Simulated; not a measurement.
Here is the system:

End structure of the (111) surface of fcc Al in its 1x1 cell, outermost plane spacing 2.33 Å in the ideal cut:

```xyz
3
Lattice="2.8581 0.0000 0.0000 -1.4290 2.4752 0.0000 0.0000 0.0000 21.0000" Properties=species:S:1:pos:R:3 pbc="T T T"
Al     0.0000     1.6501     8.1664
Al     1.4290     0.8251    10.5000
Al     0.0000     0.0000    12.8336
```

Set-up: 3 atoms, 4.7 Å thick at the start (thin: gaps and levels are the slab's own); mesh 15x15x1; 0.1 eV smearing; dipole correction on; all atoms free to relax, but none moved from the ideal cut (forces of up to 0.02 eV/Å remain); start symmetry kept, larger cells not searched; no spin, no spin-orbit, no U.

Predict the surface energy (mean of both faces) from PBE.

49 meV/Å²

Predict the work function of the top face from PBE.

3.87 eV
